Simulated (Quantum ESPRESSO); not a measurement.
**Worked example: self-consistent single point of SrMg3O4 (Pm-3m, 8 atoms in the cell) in Quantum ESPRESSO**

Computed with PBEsol, GBRV 1.5 ultrasoft (PBESOL) pseudopotentials (plane waves; Quantum ESPRESSO 7.5).

Input:

```fortran
&control
  calculation = 'scf'
  prefix = 'run'
  outdir = './out'
  pseudo_dir = './'
  tprnfor = .true.
  tstress = .true.
/
&system
  ibrav = 1
  A = 4.5059650000
  nat = 8
  ntyp = 3
  ecutwfc = 40
  ecutrho = 200
  occupations = 'fixed'
  nbnd = 38
/
&electrons
  conv_thr = 1.0d-9
/
ATOMIC_SPECIES
Sr    87.6200  sr_pbesol_v1.uspp.F.UPF
Mg    24.3050  mg_pbesol_v1.4.uspp.F.UPF
O     15.9990  o_pbesol_v1.2.uspp.F.UPF
ATOMIC_POSITIONS crystal
Sr    0.0000000000    0.0000000000    0.0000000000
Mg    0.0000000000    0.5000000000    0.5000000000
Mg    0.5000000000    0.0000000000    0.5000000000
Mg    0.5000000000    0.5000000000    0.0000000000
O     0.5000000000    0.0000000000    0.0000000000
O     0.0000000000    0.5000000000    0.0000000000
O     0.0000000000    0.0000000000    0.5000000000
O     0.5000000000    0.5000000000    0.5000000000
K_POINTS automatic
6 6 6  0 0 0
```

Log, with long lists cut:

```
     G-vector sticks info
     --------------------
     sticks:   dense  smooth     PW     G-vecs:    dense   smooth      PW
     Sum        1153     933    285                29423    21079    3575

     bravais-lattice index     =            1
     lattice parameter (alat)  =       8.5150  a.u.
     unit-cell volume          =     617.3906 (a.u.)^3
     number of atoms/cell      =            8
     number of atomic types    =            3
     number of electrons       =        64.00
     number of Kohn-Sham states=           38
     kinetic-energy cutoff     =      40.0000  Ry
     charge density cutoff     =     200.0000  Ry
     scf convergence threshold =      1.0E-09
     mixing beta               =       0.7000
     number of iterations used =            8  plain     mixing
     Exchange-correlation= SLA  PW   PSX  PSC
                           (   1   4  10   8   0   0   0)

     crystal axes: (cart. coord. in units of alat)
               a(1) = (   1.000000   0.000000   0.000000 )
               a(2) = (   0.000000   1.000000   0.000000 )
               a(3) = (   0.000000   0.000000   1.000000 )

     reciprocal axes: (cart. coord. in units 2 pi/alat)
               b(1) = (  1.000000  0.000000  0.000000 )
               b(2) = (  0.000000  1.000000  0.000000 )
               b(3) = (  0.000000  0.000000  1.000000 )

     ./sr_pbesol_v1.uspp.F.UPF
     Pseudo is Ultrasoft + core correction, Zval = 10.0
     Using radial grid of  883 points,  6 beta functions with:
     Q(r) pseudized with  6 coefficients,  rinner =    1.400   1.400   1.400
                                                       1.400   1.400

     ./mg_pbesol_v1.4.uspp.F.UPF
     Pseudo is Ultrasoft, Zval = 10.0
     Using radial grid of  821 points,  7 beta functions with:
     Q(r) pseudized with  8 coefficients,  rinner =    1.200   1.200   1.200
                                                       1.200   1.200

     ./o_pbesol_v1.2.uspp.F.UPF
     Pseudo is Ultrasoft + core correction, Zval =  6.0
     Using radial grid of  737 points,  5 beta functions with:
     Q(r) pseudized with  8 coefficients,  rinner =    0.900   0.900   0.900
                                                       0.900   0.900

     atomic species   valence    mass     pseudopotential
     Sr               10.00    87.62000     Sr( 1.00)
     Mg               10.00    24.30500     Mg( 1.00)
     O                 6.00    15.99900     O ( 1.00)

     48 Sym. Ops., with inversion, found

   Cartesian axes

     site n.     atom                  positions (alat units)
         1        Sr     tau(   1) = (   0.0000000   0.0000000   0.0000000  )
         2        Mg     tau(   2) = (   0.0000000   0.5000000   0.5000000  )
         3        Mg     tau(   3) = (   0.5000000   0.0000000   0.5000000  )
         4        Mg     tau(   4) = (   0.5000000   0.5000000   0.0000000  )
         5        O      tau(   5) = (   0.5000000   0.0000000   0.0000000  )
         6        O      tau(   6) = (   0.0000000   0.5000000   0.0000000  )
         7        O      tau(   7) = (   0.0000000   0.0000000   0.5000000  )
         8        O      tau(   8) = (   0.5000000   0.5000000   0.5000000  )

     number of k points=    20
                       cart. coord. in units 2pi/alat
        k(    1) = (   0.0000000   0.0000000   0.0000000), wk =   0.0092593
        k(    2) = (   0.0000000   0.0000000   0.1666667), wk =   0.0555556
        k(    3) = (   0.0000000   0.0000000   0.3333333), wk =   0.0555556
   [... 17 lines left out ...]

     Dense  grid:    29423 G-vectors     FFT dimensions: (  40,  40,  40)

     Smooth grid:    21079 G-vectors     FFT dimensions: (  36,  36,  36)

     Initial potential from superposition of free atoms

     starting charge      63.0685, renormalised to      64.0000

     negative rho (up, down):  6.230E-02 0.000E+00

     Self-consistent Calculation

     iteration #  1     ecut=    40.00 Ry     beta= 0.70
     Davidson diagonalization with overlap
     ethr =  1.00E-02,  avg # of iterations =  3.6

     negative rho (up, down):  6.294E-02 0.000E+00

     total energy              =    -574.36425208 Ry
     estimated scf accuracy    <       1.73458888 Ry

     iteration #  2     ecut=    40.00 Ry     beta= 0.70
     Davidson diagonalization with overlap
     ethr =  2.71E-03,  avg # of iterations =  3.2

     negative rho (up, down):  6.381E-02 0.000E+00

     total energy              =    -574.70595750 Ry
     estimated scf accuracy    <       2.44293637 Ry

     iteration #  3     ecut=    40.00 Ry     beta= 0.70
     Davidson diagonalization with overlap
     ethr =  2.71E-03,  avg # of iterations =  2.0

     negative rho (up, down):  6.387E-02 0.000E+00

     total energy              =    -575.15903395 Ry
     estimated scf accuracy    <       0.02181369 Ry

   [... 6 blocks of this kind left out ...]

     iteration # 10     ecut=    40.00 Ry     beta= 0.70
     Davidson diagonalization with overlap
     ethr =  2.18E-12,  avg # of iterations =  4.7

     negative rho (up, down):  6.412E-02 0.000E+00

     total energy              =    -575.16983830 Ry
     estimated scf accuracy    <          5.5E-09 Ry

     iteration # 11     ecut=    40.00 Ry     beta= 0.70
     Davidson diagonalization with overlap
     ethr =  2.18E-12,  avg # of iterations =  3.4

     negative rho (up, down):  6.412E-02 0.000E+00

     End of self-consistent calculation

          k = 0.0000 0.0000 0.0000 (  2601 PWs)   bands (ev):

   -65.4853 -65.4821 -65.4821 -32.4578 -32.4578 -32.4578 -32.4444 -32.4444
   -32.4444 -32.4343 -32.4343 -32.4343 -22.2721  -8.6684  -7.9237  -7.9237
    -7.7170  -5.1490  -5.1490  -5.1490   4.6023   4.6023   4.6023   6.1720
     6.1720   6.1720   7.0028   7.0028   7.0028   8.4445   8.4445   8.4445
    10.6277  13.8626  13.8626  13.8626  14.8906  14.8906

          k = 0.0000 0.0000 0.1667 (  2645 PWs)   bands (ev):

   -65.4851 -65.4823 -65.4821 -32.4569 -32.4569 -32.4565 -32.4447 -32.4447
   -32.4446 -32.4360 -32.4349 -32.4349 -22.2670  -8.6966  -8.1561  -7.9150
    -7.7837  -5.1408  -5.1408  -4.5915   4.6268   4.6268   4.6471   6.0718
     6.0796   6.0796   6.6195   6.9058   6.9058   7.7853   8.4353   8.4353
    11.2182  14.0003  14.2906  14.2906  15.0084  15.2725

   [... 18 blocks of this kind left out ...]

     highest occupied, lowest unoccupied level (ev):     8.4445   10.6277

!    total energy              =    -575.16983830 Ry
     estimated scf accuracy    <          7.2E-11 Ry

     The total energy is the sum of the following terms:
     one-electron contribution =    -290.07283961 Ry
     hartree contribution      =     166.95184764 Ry
     xc contribution           =     -97.70678428 Ry
     ewald contribution        =    -354.34206205 Ry

     convergence has been achieved in  11 iterations

     negative rho (up, down):  6.412E-02 0.000E+00

     Forces acting on atoms (cartesian axes, Ry/au):

     atom    1 type  1   force =     0.00000000    0.00000000    0.00000000
   [... zero for the other atoms too ...]

     Total force =     0.000000     Total SCF correction =     0.000000

     negative rho (up, down):  6.412E-02 0.000E+00
          total   stress  (Ry/bohr**3)                   (kbar)     P=       51.42
   0.00034953   0.00000000   0.00000000           51.42        0.00        0.00
   0.00000000   0.00034953   0.00000000            0.00       51.42        0.00
   0.00000000   0.00000000   0.00034953            0.00        0.00       51.42

   JOB DONE.
```

The run converged in 11 iterations.

The starting cell comes from a database of computed structures (which also holds hypothetical and non-ambient phases and stackings), without a prior relaxation at this level. Its lattice was rescaled by a random factor within 2.5 % of one. With a pressure of about 5 GPa the cell is away from its equilibrium volume at this level.

Cost on one core of a shared machine: roughly 40 s.
